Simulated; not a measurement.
F on the 1x1 (001) surface of C54 TiSi2 (cut with top plane 2 Si + Ti), one in a 1x1 cell, started at the site 'hollow Si-Si-Ti #2'

Host crystal: C54 TiSi2, a metal or without a clear band gap (PBE).

Calculation: r2SCAN, at the PBE geometry (plane waves to 500 eV, PAW).

Set-up: 13 atoms, 6.4 Å thick at the start under the adsorbate (thin: gaps and levels are the slab's own); mesh 8x8x1; 0.1 eV smearing; dipole correction on; single point; no symmetry held, on the structure that PBE left; no spin, no spin-orbit, no U, no dispersion correction. At the end it is bonded to Ti. In PBE it is, or lies within 0.03 eV of, the lowest of the starts that converged; the order may differ at this level.

| Property | Value |
|---|---|
| adsorption energy against ½ F2(g) at the same level | -4.69 eV |
| work function of the top face | 6.09 eV |
| change of the work function | 2.40 eV |
| change of the step from the bottom to the top vacuum level, against the clean slab | 2.43 eV |
| height of the binding atom over the mean of the host atoms within 0.3 Å of the top one | 1.967 Å |
| nearest host atoms of the binding atom | Ti at 1.79 Å, Si at 3.34 Å, Si at 3.34 Å |
| caution | the clean host was not checked against rearrangement in a larger or rattled cell |
| note | in the relaxation the adsorbate left its starting site by 1.6 Å |
| cost | around 110 core-seconds (rough) |

A negative adsorption energy means that the adsorbate is more stable on the surface than in its reference.
